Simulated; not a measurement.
The parent structure is SnSe$_{2}$ in the CdI2 type structure (space group P-3m1, No. 164; layered, stacked along the Cartesian z axis).

```xyz
3
Lattice="3.7935 0.0000 0.0000 -1.8968 3.2853 0.0000 0.0000 0.0000 5.7425" Properties=species:S:1:pos:R:3 pbc="T T T"
Sn     0.0000     0.0000     0.0000
Se     0.0000     2.1902     1.5854
Se     1.8968     1.0951     4.1571
```

Calculations: PBEsol-D3(BJ) (plane waves to 420 eV, PAW, no SOC), earlier PAW set.

One change was made to it. Results:

The volume per atom falls by 2.462 Å³, from 23.86 Å³ to 21.39 Å³; the c/a ratio decreases by 0.314 (1.514 → 1.200).

Problem. Which of these changes matches the shifts?
A. Sn → Hg
B. Sn → Te

Solution. A, Sn → Hg. For comparison, the c/a ratio in the other runs: Sn → Te gives 1.445; Se → As gives 1.243.

Stability against distortions was not tested. As relaxed here, HgSe2, TeSe2 and SnAs2 are hypothetical phases, not in the database extracts checked. The final runs are not spin-polarised. HgSe2 and SnAs2 changed shape or symmetry markedly on relaxing and may have left the parent's structure type.

The program is an electronic-structure code.
